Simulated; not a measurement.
**How far PBE-D3(BJ) and PBEsol-D3(BJ) part for PbI2, Pb → P**

Take PbI₂ in the CdI2 type structure (space group P-3m1, No. 164; a = 4.559 Å, c = 6.973 Å) as the base.

(Cell as relaxed with PBE-D3(BJ).)

Levels (PAW, earlier PAW set): PBE-D3(BJ) (420 eV, no SOC); PBEsol-D3(BJ) (420 eV, without spin-orbit coupling).

Each level relaxes its own structure.

```
base                 PBE-D3(BJ)  PBEsol-D3(BJ)
-------------------  ----------  -------------
volume per atom        41.84 Å³       38.36 Å³
lattice parameter a     4.559 Å        4.440 Å
band gap                2.19 eV        1.92 eV
```

It is then changed as follows: full substitution Pb → P, then cell and atoms are relaxed.

```
quantity             PBE-D3(BJ)  PBEsol-D3(BJ)
-------------------  ----------  -------------
lattice parameter a     4.237 Å              …
c/a ratio                 1.449              …
```

**Question.** What does PBEsol-D3(BJ) give?

**Answer.** 
- lattice parameter a, PBEsol-D3(BJ): 4.182 Å
- c/a ratio, PBEsol-D3(BJ): 1.393

PBE-D3(BJ)'s lattice parameter a lies 0.055 Å above PBEsol-D3(BJ)'s (1.3 %); PBE-D3(BJ)'s c/a ratio lies 0.056 above PBEsol-D3(BJ)'s. Neither level is exact; PBEsol-D3(BJ) is the comparison here, not a measurement.

Spin-orbit coupling, missing from the scalar runs, can matter with I and Pb. No phonon test of stability was made. As relaxed here, PI2 is a hypothetical phase, not in the database extracts checked. All final runs are without spin polarisation. An odd electron count without spin: PI2.
